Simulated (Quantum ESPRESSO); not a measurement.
**Sensitivity of a calculation on SbO₂F₆ (Ia-3, 36 atoms in the cell) to its settings**

```yaml
crystal:
  lattice:
    - [-5.07627, 5.07627, 5.07627]
    - [5.07627, -5.07627, 5.07627]
    - [5.07627, 5.07627, -5.07627]
  atoms:
    - { symbol: Sb, position: [0.00000, 0.00000, 0.00000] }
    - { symbol: Sb, position: [0.50000, 0.00000, 0.50000] }
    - { symbol: Sb, position: [0.50000, 0.50000, 0.00000] }
    - { symbol: Sb, position: [0.00000, 0.50000, 0.50000] }
    - { symbol: O, position: [0.61916, 0.61916, 0.61916] }
    - { symbol: O, position: [0.38084, 0.38084, 0.38084] }
    - { symbol: O, position: [0.50000, 0.00000, 0.88084] }
    - { symbol: O, position: [0.50000, 0.00000, 0.11916] }
    - { symbol: O, position: [0.88084, 0.50000, 0.00000] }
    - { symbol: O, position: [0.11916, 0.50000, 0.00000] }
    - { symbol: O, position: [0.00000, 0.88084, 0.50000] }
    - { symbol: O, position: [0.00000, 0.11916, 0.50000] }
    - { symbol: F, position: [0.07736, 0.05056, 0.25216] }
    - { symbol: F, position: [0.92264, 0.94944, 0.74784] }
    - { symbol: F, position: [0.29840, 0.82520, 0.24784] }
    - { symbol: F, position: [0.70160, 0.17480, 0.75216] }
    - { symbol: F, position: [0.42264, 0.67480, 0.97320] }
    - { symbol: F, position: [0.57736, 0.32520, 0.02680] }
    - { symbol: F, position: [0.20160, 0.44944, 0.52680] }
    - { symbol: F, position: [0.79840, 0.55056, 0.47320] }
    - { symbol: F, position: [0.25216, 0.07736, 0.05056] }
    - { symbol: F, position: [0.74784, 0.92264, 0.94944] }
    - { symbol: F, position: [0.24784, 0.29840, 0.82520] }
    - { symbol: F, position: [0.75216, 0.70160, 0.17480] }
    - { symbol: F, position: [0.97320, 0.42264, 0.67480] }
    - { symbol: F, position: [0.02680, 0.57736, 0.32520] }
    - { symbol: F, position: [0.52680, 0.20160, 0.44944] }
    - { symbol: F, position: [0.47320, 0.79840, 0.55056] }
    - { symbol: F, position: [0.05056, 0.25216, 0.07736] }
    - { symbol: F, position: [0.94944, 0.74784, 0.92264] }
    - { symbol: F, position: [0.82520, 0.24784, 0.29840] }
    - { symbol: F, position: [0.17480, 0.75216, 0.70160] }
    - { symbol: F, position: [0.67480, 0.97320, 0.42264] }
    - { symbol: F, position: [0.32520, 0.02680, 0.57736] }
    - { symbol: F, position: [0.44944, 0.52680, 0.20160] }
    - { symbol: F, position: [0.55056, 0.47320, 0.79840] }
```

Base run A: LDA (PZ), GBRV 1.5 ultrasoft (LDA) pseudopotentials (Quantum ESPRESSO), self-consistent single point.

Its settings: ecutwfc = 40 Ry; ecutrho = 200 Ry; occupations = smearing; smearing = fd; degauss = 0.00147 Ry; potentials = {Sb: sb_lda_v1.4.uspp.F.UPF, O: o_lda_v1.2.uspp.F.UPF, F: f_lda_v1.4.uspp.F.UPF}; K_POINTS = automatic 2 2 2 0 0 0; conv_thr = 1e-10 Ry; mixing_beta = 0.3.

The starting cell comes from a database of computed structures (which also holds hypothetical and non-ambient phases and stackings), without a prior relaxation at this level. In the base run, with a pressure of about -9 GPa the cell is away from its equilibrium volume at this level. In the base run, forces exceed 1 eV/Å: the O–O pairs in this cell are far longer than the bond of a real O₂⁺ ion. All runs are without spin polarisation, although the compound (dioxygenyl hexafluoroantimonate, O₂⁺SbF₆⁻) has an unpaired electron on each O₂⁺, so they don't describe its magnetic ground state. The run gives no clean gap (levels at the Fermi energy touch, overlap or are partly filled at this smearing), which alone does not show that the compound is a metal. Without a gap this mesh is coarse (it stands for a supercell whose shortest vector is 18 Å).

ΔF is the free energy per atom less that of run A. 

Run A gave: pressure (GPa) -9.45; largest force (eV/Å) 4.889; k-points 3.

Runs:
- B: conv_thr: 1e-10 Ry → 0.0073 Ry
- C: ecutwfc: 40 Ry → 24 Ry; ecutrho: 200 Ry → 120 Ry
- D: ecutrho: 200 Ry → 80 Ry
- E: ecutwfc: 40 Ry → 46 Ry; ecutrho: 200 Ry → 230 Ry
- F: degauss: 0.00147 Ry → 0.0036749 Ry
- G: nbnd: default → 139
- H: mixing_beta: 0.3 → 0.2; mixing_mode: default → plain
- I: force_symmorphic: default → true
- J: conv_thr: 1e-10 Ry → default

### Question
What does run E change against A?

### Answer
The free energy falls by 3.1 meV/atom, the pressure goes from -9.45 to -9.14 GPa and the largest force stays at 4.889 eV/Å.

| run | ΔF (meV/atom) | pressure (GPa) | largest force (eV/Å) | k-points |
|---|---|---|---|---|
| A | 0.00 | -9.45 | 4.889 | 3 |
| B | 0.04 | -9.94 | 4.866 | 3 |
| C | 1701.6 | -104.26 | 5.020 | 3 |
| D | -25.5 | -7.75 | 4.891 | 3 |
| E | -3.1 | -9.14 | 4.889 | 3 |
| F | -6.2 | -9.41 | 4.890 | 3 |
| G | 0.68 | -9.46 | 4.890 | 3 |
| H | 0.00 | -9.45 | 4.889 | 3 |
| I | 0.03 | -9.45 | 4.889 | 4 |
| J | 0.00 | -9.43 | 4.890 | 3 |
